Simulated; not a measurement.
Take HgS in the zinc blende structure (space group F-43m, No. 216; a = 5.876 Å) as the base.

The other end (x = 1) is HgO in the zinc blende structure (space group F-43m, No. 216; a hypothetical phase, not in the database extracts checked): 17.54 Å³/atom, gap zero; this end may not be an ambient phase.

Method: DFT with PBEsol, PAW potentials and a 420 eV plane-wave cutoff, no SOC, earlier PAW set.

Base values:

| Property | Value |
|---|---|
| Volume per atom | 25.36 Å³ |
| Band gap | zero |

One thing is altered: O replaces 50.0 % of the S, ordered in a cell of 8 atoms (starting symmetry P-4m2) and fully relaxed.

Starting cell:

```
Hg2SO
1.0
    0.00000    -2.77843    -2.77843
    0.00000    -2.77843     2.77843
  -11.11371     0.00000     0.00000
S O Hg
2 2 4
Cartesian
 -6.94607  -4.16764   1.38921
 -4.16764  -1.38921   1.38921
 -1.38921  -4.16764   1.38921
 -9.72449  -1.38921   1.38921
  0.00000   0.00000   0.00000
 -8.33528  -2.77843   0.00000
 -5.55685  -2.77843   2.77843
 -2.77843  -2.77843   0.00000
```

Question: What does the calculation give for the mean first-shell distances after the change?

Answer: The mean first-shell distances is S–Hg 2.526 Å (end compound 2.544 Å), O–Hg 2.274 Å (end compound 2.250 Å).

Question: What happens to the mixing energy?

Answer: The mixing energy comes out as +0.02 eV/atom (to 0.01 eV only: unlike meshes or grids) (against an end that may be hypothetical).

Question: Estimate the effect on the volume per atom.

Answer: The volume per atom drops by 4.52 Å³ to 20.84 Å³.

Question: How does this affect the band gap?

Answer: The band gap is still zero.

Each cell is one ordered arrangement of few atoms, which overstates ordering effects compared with a random alloy. With Hg present, leaving out spin-orbit coupling can change the band edges. Whether these cells are dynamically stable was not tested. All final runs are without spin polarisation. Gaps under 0.05 eV, about the width of the smearing, are given as zero. A zero or small gap of Hg2SO, HgS and HgO can be the functional's error rather than a property of the material.
